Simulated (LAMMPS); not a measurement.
MD of ZnSe (zinc blende) with 75 % of Zn sites Cd at zero pressure over temperature, 4096 atoms; each row names its start.

All values are model results, not measurements: classical MD, pair style sw, file CdTeZnSeHgS0.sw (LAMMPS).

```csv
"T (K), start",state,volume,enthalpy,"first peak of g(r), Cd-Se",coordination number of Cd by Se,D(Cd),D(Se),D(Zn)
"300, crystal",crystal; no diffusion seen in 30 ps,26.5142 ± 0.0002 Å³/atom,-2.4773 ± 0.0001 eV/atom,"2.61 Å, height 15.9",4.00 (counted to 3.62 Å),-,-,-
"1100, crystal",crystal; no diffusion seen in 30 ps,26.9518 ± 0.0009 Å³/atom,-2.2624 ± 0.0003 eV/atom,"2.62 Å, height 8.3",4.00 (counted to 3.66 Å),-,-,-
"1500, melt",liquid,29.69 ± 0.03 Å³/atom,-1.761 ± 0.007 eV/atom,"2.68 Å, height 5.2",3.78 (counted to 3.54 Å),-,-,-
"1810, melt",liquid,31.19 ± 0.02 Å³/atom,-1.5271 ± 0.0009 eV/atom,"2.72 Å, height 4.0",3.73 (counted to 3.62 Å),(4.5 ± 0.2) × 10^-5 cm²/s,(4.14 ± 0.09) × 10^-5 cm²/s,(4.1 ± 0.1) × 10^-5 cm²/s
"2200, melt",liquid,33.83 ± 0.06 Å³/atom,-1.315 ± 0.002 eV/atom,"2.72 Å, height 3.4",3.54 (counted to 3.66 Å),(1.18 ± 0.01) × 10^-4 cm²/s,(1.12 ± 0.02) × 10^-4 cm²/s,(1.20 ± 0.05) × 10^-4 cm²/s
```

Caution (rows 300, crystal; 1100, crystal): the random arrangement on this lattice is imposed, and need not be a phase that exists in equilibrium.

Caution (rows 1100, crystal; 1500, melt; 1810, melt; 2200, melt): a run this short can hold a crystal over, or a liquid under, the potential's own melting point, which these runs don't give.

Caution (row 1500, melt): enthalpy drifts during the constant-pressure average: a transition or slow ageing, so its averages are not those of a settled liquid. The dashes under D mean that no value is given here, not that atoms stand still.

Caution (rows 1500, melt; 1810, melt; 2200, melt): the real material is a solid solution, which melts over a range of temperature rather than congruently, and it loses its more volatile elements when open.

States go by the mean squared displacement: a species diffuses where it passes 1.5 Å², still rises and gives D over 1e-6 cm²/s; a crystal has left its structure where atoms lie 0.35 Å off their sites on average or a cubic box changes its shape by 3 %, or the axial ratios of another lie 8 % off the starting cell's, which the potential's own relaxation can also do.

Errors of D are the spread over four groups of atoms in one short run; a floor of about 5 %, a picked value, is safer.

Errors shown are sampling errors alone.
